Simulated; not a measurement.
## GaSe under a change: isotropic strain −0.94 %

The parent structure is GaSe in the beta-GaS type structure (space group P6_3/mmc, No. 194; a = 3.753 Å, c = 16.118 Å; layered, stacked along the Cartesian z axis).

One thing is altered: an isotropic linear strain of −0.94 %, atoms relaxed at fixed cell.

Calculations: plane-wave PAW DFT at the r2SCAN+rVV10 level (unnamed code 500 eV), no spin-orbit coupling, earlier PAW set. Settings: 10×10×2 k-points, 0.05 eV Fermi–Dirac smearing.

* **Volume per atom**: 23.89 Å³ (base 24.57 Å³)
* **Space group**: P6_3/mmc (No. 194) (base P6_3/mmc (No. 194))
* **Energy relative to the base (free energy F)**: +2.4 meV/atom
* **Band gap**: 1.47 eV (base 1.47 eV)
* **Gap character**: indirect, Γ → M (base direct at Γ)
* **Smallest direct gap**: 1.63 eV (base 1.47 eV)
* **Width of the top valence band**: 2.37 eV (base 2.33 eV)
* **Hole mass**: 0.11 mₑ along c, 1.6 mₑ across (at Γ) (base 0.12 mₑ along c, 1.8 mₑ across (at Γ))
* **Valence-band top at Γ (three highest levels, from the VBM)**: 0.00, -1.20, -1.20 eV (base 0.00, -1.26, -1.26 eV)
* **Valley order (the lowest conduction-band minima on the path, energy above the VBM, named in the base's zone)**: M (1/2, 0, 0) 1.47 eV; K (1/3, 1/3, 0) 1.59 eV; Γ 1.63 eV (base Γ 1.47 eV; M (1/2, 0, 0) 1.49 eV; K (1/3, 1/3, 0) 1.70 eV)
* **Largest internal atomic displacement**: 0.031 Å

Final structure:

```yaml
crystal:
  lattice:
    - [3.71769, 0.00000, 0.00000]
    - [-1.85885, 3.21962, 0.00000]
    - [0.00000, 0.00000, 15.96613]
  atoms:
    - { symbol: Ga, position: [0.33333, 0.66667, 0.17407] }
    - { symbol: Ga, position: [0.66667, 0.33333, 0.67407] }
    - { symbol: Ga, position: [0.66667, 0.33333, 0.82593] }
    - { symbol: Ga, position: [0.33333, 0.66667, 0.32593] }
    - { symbol: Se, position: [0.33333, 0.66667, 0.60074] }
    - { symbol: Se, position: [0.66667, 0.33333, 0.10074] }
    - { symbol: Se, position: [0.66667, 0.33333, 0.39926] }
    - { symbol: Se, position: [0.33333, 0.66667, 0.89926] }
```

Masses are band curvatures over ±0.01 Å⁻¹ around the edge. Whether these cells are dynamically stable was not tested.
